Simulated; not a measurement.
Partial pair distribution functions of a relaxed model of amorphous Si₂₄Te₃₆, broadened by 0.06 Å; density 4.67 g/cm³. The numbers are results of PBE, scalar-relativistic without spin-orbit coupling, PAW (unnamed code default set, large-core Te) (plane waves to 420 eV), not measurements.

A CHGNet melt-quench gave the starting glass, which DFT then relaxed. The hot cell started wider than the set density and was brought back towards it in steps. It is the lowest in DFT energy of 4 quenches. It is a model cell: composition and starting density were chosen by hand, and all elements were melted together. No dispersion term was used. A short ab initio anneal came between quench and relaxation. Its density started from a set value of 4.67 and ended at 4.67 g/cm³. The quench (nominally 24 K/ps over its main leg) was far faster than any real one, so the model tends to hold more defects than a real film. Values belong to this one cell and scatter from quench to quench. The volume was held where the preparation left it and the shape relaxed, at a PBE pressure of 1.5 GPa. Stress components on the final sampling reach 1.5 GPa. On a 2×2×2 Γ-centred mesh force components of up to 0.20 eV/Å stay, since the relaxation ran on one k-point at (1/4, 1/4, 1/4).

| r (Å) | g Si-Te | g Si-Si | g Te-Te |
|---|---|---|---|
| 2.10 | 0.00 | 0.00 | 0.00 |
| 2.20 | 0.00 | 0.33 | 0.00 |
| 2.30 | 0.01 | 4.94 | 0.00 |
| 2.40 | 0.69 | 7.44 | 0.00 |
| 2.50 | 6.43 | 1.11 | 0.00 |
| 2.60 | 6.80 | 0.02 | 0.00 |
| 2.70 | 1.68 | 0.10 | 0.01 |
| 2.80 | 0.87 | 0.45 | 0.24 |
| 2.90 | 0.71 | 0.34 | 0.56 |
| 3.00 | 0.49 | 0.32 | 0.66 |
| 3.10 | 0.12 | 0.03 | 0.60 |
| 3.20 | 0.00 | 0.11 | 0.37 |
| 3.30 | 0.04 | 0.52 | 0.23 |
| 3.40 | 0.22 | 0.68 | 0.44 |
| 3.50 | 0.32 | 1.19 | 1.09 |
| 3.60 | 0.51 | 2.20 | 0.92 |
| 3.70 | 0.79 | 2.83 | 1.46 |
| 3.80 | 1.68 | 2.45 | 2.57 |
| 3.90 | 2.05 | 1.93 | 2.60 |
| 4.00 | 1.62 | 1.22 | 2.23 |
| 4.10 | 1.10 | 0.93 | 2.35 |
| 4.20 | 1.35 | 1.18 | 2.12 |
| 4.30 | 1.21 | 0.91 | 1.93 |
| 4.40 | 0.86 | 0.46 | 1.91 |
| 4.50 | 0.66 | 0.32 | 1.37 |
| 4.60 | 0.62 | 0.60 | 0.90 |
| 4.70 | 0.71 | 0.58 | 0.99 |
| 4.80 | 0.86 | 0.71 | 1.05 |
| 4.90 | 1.00 | 0.59 | 0.51 |
| 5.00 | 0.98 | 0.47 | 0.48 |
| 5.10 | 0.78 | 0.32 | 0.57 |
| 5.20 | 0.60 | 0.53 | 0.64 |
| 5.30 | 0.59 | 0.72 | 0.51 |
| 5.40 | 0.80 | 0.57 | 0.41 |

Within 3.08 Å each Si has 2.92 Te neighbours on average.
